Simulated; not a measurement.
Functionals compared on a constructed model of the (0001) surface of wurtzite ZnO (in the relaxation 1 O–O bonds broke), Zn-terminated, 2x2 O adatom at T4 (bottom of the slab: 2 H on 4 bottom sites), in the program (plane waves, PAW). The structure was relaxed with PBE; the other rows are single points on it. Cutoff 420 eV (500 eV for r2SCAN).

Slab: 43 atoms, 13.2 Å thick at the start with caps and adatoms (thin: gaps and levels are the slab's own); k 4x4x1, smearing 0.025 eV, dipole-corrected; 8 atoms held, the rest relaxed; start symmetry kept, larger cells not searched; no spin, no spin-orbit, no U. In PBE it lies 0.13 eV a 1x1 cell over the lowest computed structure of the same composition (2x2 O adatom at H3). These notes are the PBE run's.

```csv
functional,gap of the slab on its k-mesh (eV),highest filled level below the top vacuum level (eV),rough cost of the single point
PBE,0.30,5.88,–
r2SCAN,0.50,6.10,about 7 core-minutes (a rough figure)
```

The program is a code for electronic structure.
